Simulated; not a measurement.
```xyz
24
Lattice="4.0285 0.0000 0.0000 0.0000 4.0285 0.0000 0.0000 0.0000 33.6045" Properties=species:S:1:pos:R:3 pbc="T T T"
Na     0.0000     0.0000    -0.0419
Cl     2.0143     2.0143    -0.0222
Na     2.0143     2.0143     2.8304
Cl     0.0000     0.0000     2.8228
Na     0.0000     0.0000     5.6711
Cl     2.0143     2.0143     5.6732
Na     2.0143     2.0143     8.5212
Cl     0.0000     0.0000     8.5192
Na     0.0000     0.0000    11.3620
Cl     2.0143     2.0143    11.3695
Na     2.0143     2.0143    14.2342
Cl     0.0000     0.0000    14.2146
Ag     0.0000     0.0000    16.9978
Cl     2.0143     2.0143    17.0406
Ag     2.0143     2.0143    19.7877
Cl     0.0000     0.0000    19.7636
Ag     0.0000     0.0000    22.5146
Cl     2.0143     2.0143    22.5276
Ag     2.0143     2.0143    25.2823
Cl     0.0000     0.0000    25.2693
Ag     0.0000     0.0000    28.0092
Cl     2.0143     2.0143    28.0333
Ag     2.0143     2.0143    30.7991
Cl     0.0000     0.0000    30.7563
```

Methods: PBE (plane waves to 420 eV, PAW); r2SCAN (plane waves to 500 eV, PAW); HSE06 (plane waves to 420 eV, PAW). Geometries and values that name no level are of the first. No spin–orbit coupling; PBE gaps are too small against experiment. Its k-point mesh 6×6×1, Fermi–Dirac width 0.01 eV. HSE06 ran on meshes of its own (5×5×4); its edges and gaps are taken over the mesh and over extra points off it, mostly where PBE has its edges.

Problem. This cell holds two materials in layers. Name them, and give its gap and band alignment.

Solution. A (001) superlattice of 6 layers of NaCl and 6 of AgCl (both in the rock salt type), in-plane lattice that of NaCl; the cell holds Na6Cl12Ag6. Offsets are the edge of AgCl less that of NaCl.
* **strain of bulk AgCl held on this lattice, in plane and along the normal**: +1.52 %, then -2.03 %
* **PBE gap of the superlattice over the mesh and listed points off it**: 1.29 eV
* **r2SCAN gap of the superlattice over the mesh and listed points off it**: 1.83 eV
* **valence offset, AgCl less NaCl (PBE)**: +2.15 eV
* **conduction offset, AgCl less NaCl (PBE)**: -2.01 eV
* **alignment (PBE)**: type I (straddling)
* **valence offset, AgCl less NaCl (HSE06 edges on the PBE line-up)**: +2.11 eV
* **conduction offset, AgCl less NaCl (HSE06 edges on the PBE line-up)**: -1.92 eV
* **alignment (HSE06 edges on the PBE line-up)**: type I (straddling)
* **valence offset (r2SCAN)**: +2.24 eV
* **conduction offset (r2SCAN)**: -2.16 eV
* **alignment (r2SCAN)**: type I (straddling)
